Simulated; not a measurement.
(LiBr)13/(NaCl)1 rock salt (110) superlattice on NaCl, space group Pmmm.

```
CELL_PARAMETERS angstrom
      4.02854     0.00000     0.00000
      0.00000     5.69721     0.00000
      0.00000     0.00000    26.96338
ATOMIC_POSITIONS crystal
  Li 0.00000 0.00000 0.99726
  Br 0.00000 0.50000 0.00397
  Li 0.50000 0.50000 0.07280
  Br 0.50000 0.00000 0.06984
  Li 0.00000 0.00000 0.14169
  Br 0.00000 0.50000 0.14336
  Li 0.50000 0.50000 0.21399
  Br 0.50000 0.00000 0.21312
  Li 0.00000 0.00000 0.28439
  Br 0.00000 0.50000 0.28484
  Li 0.50000 0.50000 0.35578
  Br 0.50000 0.00000 0.35559
  Li 0.00000 0.00000 0.42674
  Br 0.00000 0.50000 0.42674
  Li 0.50000 0.50000 0.49770
  Br 0.50000 0.00000 0.49789
  Li 0.00000 0.00000 0.56909
  Br 0.00000 0.50000 0.56864
  Li 0.50000 0.50000 0.63949
  Br 0.50000 0.00000 0.64036
  Li 0.00000 0.00000 0.71179
  Br 0.00000 0.50000 0.71012
  Li 0.50000 0.50000 0.78068
  Br 0.50000 0.00000 0.78364
  Li 0.00000 0.00000 0.85622
  Br 0.00000 0.50000 0.84951
  Na 0.50000 0.50000 0.92674
  Cl 0.50000 0.00000 0.92674
```

These are PBE (plane waves to 420 eV, PAW) values and carry that method's errors. Scalar-relativistic, without spin–orbit coupling; PBE gaps are too small against experiment. Its k-point mesh 6×4×1, Fermi–Dirac width 0.01 eV.

Problem. List the levels next to the gap at Γ of this cell's own (folded) zone, from the top of the valence band (the table ends after a fixed count of bands, which can cut a degenerate set).

Solution. 
```tsv
band	E − E_v (eV)
v4	-0.216
v3	-0.150
v2	-0.068
v1	-0.007
c1	4.533
c2	4.988
c3	5.073
c4	5.848
```
